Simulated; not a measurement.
## SbSI (Pnma, No. 62, 12 atoms in the cell; start mp-1095595)

These are HSE06 (PAW) values and carry that method's errors.

Numerical settings: plane-wave cutoff 500 eV, 4×2×6 k mesh (along the axes of the cell as run), gaussian smearing 0.02 eV, scalar-relativistic PAW data made under PBE.

Cell (relaxed with PBEsol):

```yaml
crystal:
  lattice:
    - [8.46069, 0.00000, 0.00000]
    - [0.00000, 10.19176, 0.00000]
    - [0.00000, 0.00000, 4.03479]
  atoms:
    - { symbol: Sb, position: [0.62008, 0.37494, 0.26978] }
    - { symbol: Sb, position: [0.37992, 0.62506, 0.76978] }
    - { symbol: Sb, position: [0.87992, 0.87494, 0.76978] }
    - { symbol: Sb, position: [0.12008, 0.12506, 0.26978] }
    - { symbol: S, position: [0.34136, 0.45566, 0.26977] }
    - { symbol: S, position: [0.65864, 0.54434, 0.76977] }
    - { symbol: S, position: [0.15864, 0.95566, 0.76977] }
    - { symbol: S, position: [0.84136, 0.04434, 0.26977] }
    - { symbol: I, position: [0.01755, 0.67339, 0.26976] }
    - { symbol: I, position: [0.98245, 0.32661, 0.76976] }
    - { symbol: I, position: [0.48245, 0.17339, 0.76976] }
    - { symbol: I, position: [0.51755, 0.82661, 0.26976] }
```

```
Property                       Result
--------  ---------------------------
band gap  2.26 eV (on the SCF k mesh)
```

Note: cell and atoms aren't relaxed at this level (pressure 0.9 GPa).

Spin–orbit coupling is not included.

Static lattice: no zero-point or thermal effects.

A start named mp-… is a Materials Project structure, which need not be a measured phase.

The program is a code for electronic structure.
